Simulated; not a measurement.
Start from SiC (space group P6_3mc, No. 186; a = 3.094 Å, c = 10.129 Å). Axes: x lies along a and z along c of the hexagonal cell.

Perturbation: tensor shear ε_yz = −0.20 % (engineering shear γ = -0.0040), atoms relaxed at fixed cell.

Levels (PAW): PBE (420 eV, no SOC); PBE+SOC (420 eV, noncollinear with spin-orbit coupling).

The geometry is relaxed with PBE.

```
Item                                     Result
-------------------------  --------------------
PBE smallest direct gap                 3.34 eV
PBE gap character              indirect, Γ → Y₂
PBE pressure                           0.00 GPa
PBE valence-band top at Γ  0.00, 0.00, -0.06 eV
```

With PBE+SOC at the same geometry, the smallest direct gap is still 3.34 eV; the gap character stays indirect, Γ → Y₂; the pressure stays 0.00 GPa; the valence-band top at Γ (three highest Kramers pairs, from the VBM) changes from 0.00, 0.00, -0.06 eV to 0.00, -0.01, -0.06 eV.

Single points use the geometry relaxed with PBE. Differences between runs with and without spin-orbit coupling are approximate. The cells carry an imposed strain or load. Stability against distortions was not tested. k-point labels follow each cell's own Brillouin zone.
